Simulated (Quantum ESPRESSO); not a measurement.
Quantum ESPRESSO 7.5, DFT, PBE, plane waves, PseudoDojo 0.5 standard norm-conserving PBE (local tails restored to the Coulomb form): unreconstructed Si(100) slab of 9 layers, 1x1, atoms displaced (Si9), unrelaxed, 9 atoms. Basis and mesh were picked for this test and aren't claimed converged.

- cell = 3.84, 3.84, 22.86 Å; 90, 90, 90°
- distance to the nearest atom = 2.15 to 2.37 Å
- task = scf
- k mesh = 6×6×1
- ecutwfc = 36 Ry
- ecutrho = 144 Ry
- occupations = smearing
- smearing = mv
- degauss = 0.02 Ry
- conv_thr = 9e-09 Ry
- tprnfor = true
- tstress = false
- k-point pools (-nk) = 8
- diagonalization = david (default)
- k-points computed = 20
- bands = 22
- electrons = 36
- G-vectors of the density = 66277
- FFT grid = 27×27×180

One run each.

All on 8 ranks. Base settings, kept where nothing else is said: mixing_mode = plain (default), mixing_beta = 0.7 (default), mixing_ndim = 8 (default). The settings tried:
- mixing_ndim = 4
- mixing_mode = TF, mixing_beta = 0.2
- mixing_mode = TF
- mixing_mode = local-TF, mixing_beta = 0.1
- mixing_mode = TF, mixing_beta = 0.1
- mixing_beta = 0.1
- mixing_mode = local-TF
- the base settings
- mixing_mode = local-TF, mixing_beta = 0.2
- mixing_beta = 0.2
- mixing_mode = TF, mixing_beta = 1
- mixing_beta = 1
- mixing_beta = 0.4
- mixing_mode = local-TF, mixing_beta = 0.4
- mixing_mode = TF, mixing_beta = 0.4
- mixing_ndim = 16
- mixing_ndim = 2

**Question.** Which settings need the fewest SCF iterations, which the most, and do any fail to converge?

**Answer.** Fewest SCF iterations, with those close behind: mixing_mode = local-TF (14); mixing_ndim = 16 (15); mixing_beta = 0.4 (16); mixing_mode = local-TF, mixing_beta = 0.4 (16); the base settings (17); mixing_beta = 1 (17). Most among those that reach the base run's result: mixing_mode = TF, mixing_beta = 0.1 (48). No count from: mixing_ndim = 2 (unfinished when stopped at the time that we allowed, after 89 SCF iterations). All the others converged.

| setting | SCF iterations | end |
|---|---|---|
| mixing_mode = local-TF | 14 | converged |
| mixing_ndim = 16 | 15 | converged |
| mixing_beta = 0.4 | 16 | converged |
| mixing_mode = local-TF, mixing_beta = 0.4 | 16 | converged |
| the base settings | 17 | converged |
| mixing_beta = 1 | 17 | converged |
| mixing_beta = 0.2 | 18 | converged |
| mixing_mode = local-TF, mixing_beta = 0.2 | 19 | converged |
| mixing_mode = TF, mixing_beta = 1 | 20 | converged |
| mixing_beta = 0.1 | 22 | converged |
| mixing_mode = TF | 22 | converged |
| mixing_ndim = 4 | 23 | converged |
| mixing_mode = TF, mixing_beta = 0.4 | 26 | converged |
| mixing_mode = local-TF, mixing_beta = 0.1 | 28 | converged |
| mixing_mode = TF, mixing_beta = 0.2 | 34 | converged |
| mixing_mode = TF, mixing_beta = 0.1 | 48 | converged |
